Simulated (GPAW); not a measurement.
GPAW run on Be (P6_3/mmc, 2 atoms in the cell): self-consistent single point.

Method of the run: PBE, LCAO dzp, GPAW PAW datasets PBE (gpaw-data 1.0.1) (GPAW 25.7.0).

```
Be
1.0
    2.28086     0.00000     0.00000
   -1.14043     1.97528     0.00000
    0.00000     0.00000     3.59948
Be
2
Direct
  0.33333   0.66667   0.75000
  0.66667   0.33333   0.25000
```

Reference input (self-consistent single point, DFT PBE, LCAO dzp, GPAW PAW datasets PBE (gpaw-data 1.0.1)): mode = lcao; h = 0.18 Å; basis = dzp; xc = PBE; kpts = 19 19 10; mesh shift (steps) = 0 0 0; occupations.name = fermi-dirac; occupations.width = 0.1 eV; convergence.density = 1e-05 e/electron; convergence.energy = 1e-05 eV/electron; symmetry.symmorphic = false; symmetry.tolerance = 0.0005. This run's input differs from it in these lines:

```diff
@@ -12,3 +12,3 @@
 calc = GPAW(mode='lcao',
-            h=0.18,
+            h=0.201,
             basis='dzp',
```

Output, abridged:

```
     iter     time        total  log10-change:
                         energy   eigst   dens
iter:   1 --:--:--    -6.311223        c
iter:   2 --:--:--    -6.312421        c -1.08
iter:   3 --:--:--    -6.327937        c -1.10
iter:   4 --:--:--    -6.327934        c -2.91
iter:   5 --:--:--    -6.327934c       c -3.13
iter:   6 --:--:--    -6.327934c       c -4.84
iter:   7 --:--:--    -6.327934c       c -5.23c
Converged after 7 iterations.

Dipole moment: (0.138007, 0.239036, 0.233827) |e|*Ang

Energy contributions relative to reference atoms: (reference = -796.369947)

Kinetic:         +4.586065
Potential:       -0.067056
External:        +0.000000
XC:             -10.544662
Entropy (-ST):   -0.002528
Local:           -0.301018
SIC:             +0.000000
--------------------------
Free energy:     -6.329198
Extrapolated:    -6.327934

Showing only first 2 kpts
 Kpt  Band  Eigenvalues  Occupancy
  0     0     -3.94972    2.00000
  0     1      3.19601    2.00000
  0     2      8.64516    0.00535
  0     3     24.36256    0.00000

  1     0     -3.86274    2.00000
  1     1      2.64467    2.00000
  1     2      9.43464    0.00000
  1     3     24.43529    0.00000

Fermi level: 8.05307

No gap
No difference between direct/indirect transitions
Energy (eV): -6.327934

Forces in eV/Ang:
  0 Be    0.00000    0.00000   -0.00000
  1 Be    0.00000    0.00000    0.00000
```

The run converged in 7 iterations. Against the reference run the free energy goes up by 14.2 meV/atom. The grid coarsens far more than h suggests, since the number of points is rounded to fit the cell: it falls from 12×12×20 to 8×8×16, with a real spacing of 0.247 Å in the plane and 0.225 Å along c. The shift is a grid error.

The starting cell comes from a database of computed structures (which also holds hypothetical and non-ambient phases and stackings), without a prior relaxation at this level. Its lattice was rescaled by a random factor within 2.5 % of one. Values carry the incompleteness of an atom-centred basis.

Cost on one core of a shared machine: roughly 90 s.
